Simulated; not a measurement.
Reference: PdIn (Pm-3m), PBEsol, rigid bands (plane waves, PAW, scalar-relativistic); axes and stresses refer to this cell.

```xyz
2
Lattice="3.2469 0.0000 0.0000 0.0000 3.2469 0.0000 0.0000 0.0000 3.2469" Properties=species:S:1:pos:R:3 pbc="T T T"
In     0.0000     0.0000     0.0000
Pd     1.6235     1.6235     1.6235
```

The root-mean-square Fermi velocity comes out as 10.8 ×10⁵ m/s and the density of states at the Fermi level per atom is 0.34 states/eV. The drude plasma energy is 7.8 eV.

Problem. Change: functional PBE, cell relaxed with it. What happens to root-mean-square Fermi velocity, density of states at the Fermi level per atom, Drude plasma energy?

Solution. root-mean-square Fermi velocity falls to 10.0 ×10⁵ m/s; density of states at the Fermi level per atom rises to 0.39 states/eV; Drude plasma energy falls slightly, to 7.5 eV.

Problem. Change: functional r2SCAN on the same cell. What happens to root-mean-square Fermi velocity, density of states at the Fermi level per atom, Drude plasma energy?

Solution. root-mean-square Fermi velocity grows to 12.0 ×10⁵ m/s; density of states at the Fermi level per atom shrinks to 0.30 states/eV; Drude plasma energy rises slightly, to 8.1 eV.

Metals at this level; values at 300 K, both spins, means over directions. Spin-orbit coupling is left out unless a row names it. 

Computed structure with no diffraction record at hand here (it may be known, metastable or hypothetical): PdIn (Pm-3m).
